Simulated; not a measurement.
A user runs the unnamed code on FeF3 (Fd-3m, 16 atoms in the cell) and asks whether the run is sound. The aim is a self-consistent single point with DFT, PBEsol+U, plane waves, default PAW files made with PBE.

Cell that was meant: a = 7.3009 Å, b = 7.3009 Å, c = 7.3009 Å, α = 60.00°, β = 60.00°, γ = 60.00°.

Part of the input:

Unnamed-code input:
```yaml
    kind: paw
  hubbard:
    sites:
      - { species: Fe, l: p, u_eff: 5.3 }
magnetization:
  spin_polarized: true
scf:
```

Output (repeated stretches shortened):

```
WARN basis.ecutwfc = 420 eV, the default
WARN dft: RAYON_NUM_THREADS=1 ignored (pool sized by the plan → 1); use --threads N
   [... lines left out ...]
PAW frozen core: F, regenerated for the run's functional, and the local potential with it
Initial density: superposition of atomic densities (chi_scale 0.1, normalization cell, long waves kept (reshape's long-wave potential 0.39 eV rms))
Starting moments: Σ|m| = 16 μB on 4 of 16 sites
Initial wavefunctions: pseudopotential atomic-orbital guess
Eigensolver: davidson
Functional: x = pbesol(κ = 0.804, μ = 0.12345679012345678), c = pbesol(β = 0.046)
SCF iter   1: F=—  HF=-27449.691988 eV  |F-HF|=—  |Δ(HF+E_count)|=         —  Δρ=4.15e-1 (↑1.53e-1 ↓4.15e-1)  dr2=7.71e2  dr2_m=6.22e1  M=2.258 μB ∫|m|=2.639 μB  β_m=0.30  ethr=3.10e-3  ⟨swp⟩=5.5  Hψ=3153  notcnv=0  defer=38
all-band conjugate gradients solve this SCF's bands
preconditioner: auto → none
   [... lines left out ...]
SCF iter  17: F=—  HF=-27393.559435 eV  |F-HF|=—  |Δ(HF+E_count)|=   6.76e-4  S|Δr|=    0.00e0  Δρ=6.28e-5 (↑2.45e-5 ↓6.28e-5)  dr2=1.25e-5  dr2_m=2.24e-6  M=20.018 μB ∫|m|=20.073 μB  β_m=0.53  ethr=2.56e-10  ⟨swp⟩=4.0  Hψ=2295  notcnv=0  defer=95
SCF iter  18: F=-27393.559433 eV  HF=-27393.559433 eV  |F-HF|=3.04e-8  |Δ(HF+E_count)|=   2.21e-6  S|Δr|=    0.00e0  Δρ=7.37e-6 (↑4.82e-6 ↓7.37e-6)  dr2=3.24e-8  dr2_m=5.34e-8  M=20.018 μB ∫|m|=20.073 μB  ethr=6.76e-11  ⟨swp⟩=12.0  Hψ=4601  notcnv=0
SCF 1 converged in 18 iterations: F = -27393.559433 eV  dr2 = 3.24e-8
WARN: an SCF from antiferromagnetic starting moments (-4.22, 4.22, -4.22, 4.22, 0.00, 0.00, 0.00, 0.00, 0.00, 0.00, 0.00, 0.00, 0.00, 0.00, 0.00, 0.00 Bohr …
   [... lines left out ...]
Absolute magnetization: 20.0734 μB (∫|ρ↑−ρ↓|, with the PAW one-centre terms)
Free energy (F): -27393.559433 eV
Fermi energy:    1.434784 eV
   [... lines left out ...]
--- Stress (GPa, compression-positive) ---
        2.598948       0.000000      -0.000000
       -0.000000       2.598948      -0.000000
       -0.000000      -0.000000       2.598948
  P = ⅓ Tr σ = 2.5989 GPa (25.989 kbar)
  The stress holds the Pulay correction. Without it, at fixed plane waves, as pw.x and ABINIT print it: P = 2.0273 GPa
Occupation matrices written to occupation_matrices
```

Problem. Is anything amiss in this input, and did it matter?

Solution. The run is not sound. The fault is a Hubbard U on the wrong shell. The U belongs on the localised d or f shell; another shell may not exist in the potential or acts on the wrong states. To fix it, name the d or f shell. The run converged in 18 iterations without an error; against the sound input the pressure goes from 2.49 to 2.60 GPa, the largest force goes from 0.241 to 0.173 eV/Å and the size of the net moment stays at 1.25 μB/atom. It mattered most for the gap on the k-point mesh, which falls from 2.71 to 0.16 eV.

The sound input it was made from differs as follows (other fixes are possible):
```diff
-      - { species: Fe, l: p, u_eff: 5.3 }
+      - { species: Fe, l: d, u_eff: 5.3 }
```

With that input, the run converged in 15 iterations: free energy E − TS (on the zero of these files) -27393.8088 eV; top of the valence band (on the code's own zero) -0.19 eV; gap on the k-point mesh 2.71 eV; pressure 2.49 GPa; largest force (vector length) 0.241 eV/Å (DFT, PBEsol+U, plane waves, default PAW files made with PBE).

On the sound input: the starting cell comes from a database of published, mostly measured structures (it also holds non-ambient and calculated ones), without a prior relaxation at this level. Both runs are ferromagnetic, as typed at the start; other orders were not searched systematically. With U or open f shells several self-consistent states can exist. The program warned that, by what it read of turns of the moments, another magnetic order lies lower. The unnamed code's pressure includes its estimate of the finite-basis (Pulay) stress. Without the estimate this run gives 1.91 GPa.

These are the values that this program gave, and no reference: magnets with a U can end in a higher state.
